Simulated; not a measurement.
## ZrO2 (Pca2₁, No. 29)

Method: HSE06+SOC (plane waves, PAW).

Run with plane-wave cutoff 460 eV, 4×4×4 k mesh, Fermi–Dirac smearing 0.01 eV, PAW data made under PBE.

Cell (relaxed with PBEsol):

Space group Pca2₁ (No. 29); a = 5.257 Å, b = 5.050 Å, c = 5.071 Å, α = β = γ = 90.00°

```csv
atom,site,symmetry,x,y,z
Zr,4a,1,0.4687,0.7328,0.2473
O,4a,1,0.2681,0.4619,0.0000
O,4a,1,0.6329,0.0700,0.1087
```

| Item | Value |
|---|---|
| band gap | 5.56 eV (on the SCF k mesh) (indirect) |
| smallest direct gap on the k points sampled | 5.67 eV |
| direct gap at Γ | 6.12 eV |

Note: cell and atoms aren't relaxed at this level (largest force component 0.08 eV/Å, pressure 0.8 GPa).

The result took roughly 40 core-minutes.
